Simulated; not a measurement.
Base system: InP in the zinc blende structure (space group F-43m, No. 216; a = 5.960 Å). Axes: x, y, z lie along the cube axes.

(Cell as relaxed with PBE.)

Levels (PAW, earlier PAW set): PBE (420 eV, no SOC); r2SCAN (500 eV, no spin-orbit coupling).

Each level relaxes its own structure.

```csv
base,PBE,r2SCAN
volume per atom,26.46 Å³,25.77 Å³
lattice parameter a,5.960 Å,5.907 Å
band gap,0.44 eV,1.02 eV
```

Perturbation: a pure shear with ε_xy = ε_yx = -0.0159; the atoms relax in the strained cell.

```csv
quantity,PBE,r2SCAN
energy relative to the base (free energy F),+3.5 meV/atom,+3.7 meV/atom
"stress (xx, yy, zz, yz, xz, xy; compression positive)","(0.02, 0.02, -0.01, 0.00, 0.00, 1.32) GPa","(0.03, 0.03, 0.00, 0.00, 0.00, 1.46) GPa"
"valley order (the lowest conduction-band minima on the path, energy above the VBM, named in the base's zone)",Γ 0.33 eV; L along [111] 1.15 eV; L along [1-11] 1.41 eV; X along [001] 1.64 eV,Γ 0.90 eV; L along [111] 1.54 eV; X along [001] 1.82 eV; L along [1-11] 1.83 eV
```

PBE puts L along [1-11] clearly below X along [001]; in r2SCAN the two lie within about 0.01 eV, too close to order firmly. Neither level is exact; r2SCAN is the comparison here, not a measurement.

No phonon test of stability was made.
